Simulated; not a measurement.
Surface energy of the (10-11) surface of hcp Zr in its 1x1 cell, outermost plane spacing 0.41 Å in the ideal cut, worked from total energies, which count from the potentials' own zero.

Level of theory: RPBE, at the PBE geometry (plane waves to 420 eV, PAW).

Slab: 10 atoms, 10.3 Å thick at the start (thin: gaps and levels are the slab's own); k 12x7x1, smearing 0.1 eV, dipole-corrected; single point; on the structure that PBE left under its start's symmetry; no spin, no spin-orbit, no U.

```json
[
 {"quantity": "slab, Zr10", "value": "-41903.1209 eV"},
 {"quantity": "bulk cell, Zr2, on the slab's in-plane mesh", "value": "-8381.3262 eV"},
 {"quantity": "area of one face", "value": "19.005 Å²"}
]
```

Q: What surface energy follows, as the mean over the slab's two faces?

A: the slab holds N = 5 bulk cells, so E(slab) − N·E(bulk) = 3.510 eV. Divided by 2A = 38.01 Å² this is 92.3 meV/Å², and with 1 eV/Å² = 16.02 J/m², γ = 1.48 J/m².
